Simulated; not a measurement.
Base system: Yb in the fcc (Cu type) structure (space group Fm-3m, No. 225; a = 5.069 Å). Axes: x, y, z lie along the cube axes.

Method: DFT with PBEsol, PAW potentials and a 420 eV plane-wave cutoff, no spin-orbit coupling.

Strains are applied to the cell and any free atomic positions relax.

One change was made to it. Results:

| quantity | base | after |
|---|---|---|
| pressure (mean of the normal stresses, compression positive) | 0.0 GPa | 0.2 GPa |
| energy relative to the base (free energy F) | 0 meV/atom | +0.1 meV/atom |

Q: What was done to the base?
A) uniaxial strain ε_xx = +3.86 %
B) isotropic strain −4.69 %
C) uniaxial strain ε_yy = −0.80 %

A: C, uniaxial strain ε_yy = −0.80 %. For comparison, the energy relative to the base in the other runs: isotropic strain −4.69 % gives +47 meV/atom; uniaxial strain ε_xx = +3.86 % gives +3.8 meV/atom.

The state of the 4f shell was not checked for lower solutions. No phonon test of stability was made. Starting moments died away, wholly or in part, for the base; another magnetic solution may exist. All final runs are without spin polarisation.
